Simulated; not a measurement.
A self-consistent single point of ZnNi (P4mm, 2 atoms in the cell) with the unnamed code.

Computed with PBEsol, default PAW files made with PBE (plane waves; the unnamed code).

The change in words: lattice scaled by 0.98; kpoints.mp_grid.grid: 11 11 11 → 7 7 7. Reference geometry:
```yaml
crystal:
  lattice:
    - [2.88046, 0.00000, 0.00000]
    - [0.00000, 2.88046, 0.00000]
    - [0.00000, 0.00000, 2.88046]
  atoms:
    - { symbol: Zn, position: [0.50000, 0.50000, 0.51736] }
    - { symbol: Ni, position: [0.00000, 0.00000, 0.00000] }
```

Reference input (self-consistent single point, DFT, PBEsol, plane waves, default PAW files made with PBE): basis.ecutwfc = 420 eV; kpoints.mp_grid.grid = 11 11 11; hamiltonian.xc = pbesol; hamiltonian.pseudopotentials = {kind: paw} (the program's default PAW files); scf.occupations.method = gaussian; scf.occupations.width = 0.1 eV. This run's input differs from it in these lines:

Unnamed-code input:
```diff
@@ -2,5 +2,5 @@
   lattice:
-    - [2.880463, 0.000000, 0.000000]
-    - [0.000000, 2.880463, 0.000000]
-    - [0.000000, 0.000000, 2.880463]
+    - [2.822854, 0.000000, 0.000000]
+    - [0.000000, 2.822854, 0.000000]
+    - [0.000000, 0.000000, 2.822854]
   atoms:
@@ -12,3 +12,3 @@
   mp_grid:
-    grid: [11, 11, 11]
+    grid: [7, 7, 7]
 hamiltonian:
```

Output, abridged:

```
SCF iter   1: F=—  HF=-9086.395950 eV  |F-HF|=—  |Δ(HF+E_count)|=         —  Δρ=2.86e-2  dr2=1.16e-1  ethr=1.77e-3  ⟨swp⟩=5.0  Hψ=3351  notcnv=0
all-band conjugate gradients solve this SCF's bands
preconditioner: auto → none
SCF iter   2: F=—  HF=-9086.384455 eV  |F-HF|=—  |Δ(HF+E_count)|=   1.15e-2  Δρ=1.43e-2  dr2=3.33e-2  ethr=3.86e-4  ⟨swp⟩=1.9  Hψ=1212  notcnv=0  defer=3
SCF iter   3: F=—  HF=-9086.380696 eV  |F-HF|=—  |Δ(HF+E_count)|=   3.76e-3  Δρ=2.50e-3  dr2=7.62e-4  ethr=1.11e-4  ⟨swp⟩=2.0  Hψ=891  notcnv=0  defer=3
SCF iter   4: F=—  HF=-9086.380360 eV  |F-HF|=—  |Δ(HF+E_count)|=   3.36e-4  Δρ=9.06e-4  dr2=1.10e-4  ethr=2.54e-6  ⟨swp⟩=2.1  Hψ=1232  notcnv=0  defer=3
SCF iter   5: F=—  HF=-9086.380313 eV  |F-HF|=—  |Δ(HF+E_count)|=   4.69e-5  Δρ=2.24e-4  dr2=5.05e-6  ethr=3.65e-7  ⟨swp⟩=2.0  Hψ=1022  notcnv=0  defer=3
SCF iter   6: F=—  HF=-9086.380310 eV  |F-HF|=—  |Δ(HF+E_count)|=   2.62e-6  Δρ=2.32e-5  dr2=4.62e-8  ethr=3.33e-10  ⟨swp⟩=5.3  Hψ=4220  notcnv=0
SCF iter   7: F=-9086.380310 eV  HF=-9086.380310 eV  |F-HF|=1.23e-9  |Δ(HF+E_count)|=   1.16e-8  Δρ=3.00e-6  dr2=6.17e-10  ethr=1.54e-10  ⟨swp⟩=3.0  Hψ=3023  notcnv=0
SCF 1 converged in 7 iterations: F = -9086.380310 eV  dr2 = 6.17e-10
Free energy (F): -9086.380310 eV
Internal energy: -9086.373955 eV  (E = F + TS)
E sigma→0 (E₀):  -9086.377133 eV
Entropy (-TS):   -0.006355 eV (-3.178 meV/atom)
Fermi energy:    16.312125 eV
--- Forces (eV/Å), atoms counted from 1 ---
  atom   1  Zn     0.00000000     0.00000000    -0.37988158
  atom   2  Ni    -0.00000000     0.00000000     0.37988071
--- Stress (GPa, compression-positive) ---
        4.038895       0.000000       0.000000
        0.000000       4.038895       0.000000
        0.000000       0.000000       3.738188
  P = ⅓ Tr σ = 3.9387 GPa (39.387 kbar)
  The stress holds the Pulay correction. Without it, at fixed plane waves, as pw.x and ABINIT print it: P = 3.8045 GPa
```

The run converged in 7 iterations. Against the reference run the free energy goes down by 5.2 meV/atom, the pressure goes from -6.15 to 3.94 GPa and the largest force goes from 0.304 to 0.380 eV/Å.

The starting cell comes from a database of computed structures (which also holds hypothetical and non-ambient phases and stackings), without a prior relaxation at this level. Its lattice was rescaled by up to half a per cent. One atom was moved a little off its site on purpose. For this run, on top of that: lattice scaled by 0.98. Spin polarisation is off. With a pressure of about 4 GPa the cell is away from its equilibrium volume at this level. The unnamed code's pressure includes its estimate of the finite-basis (Pulay) stress.
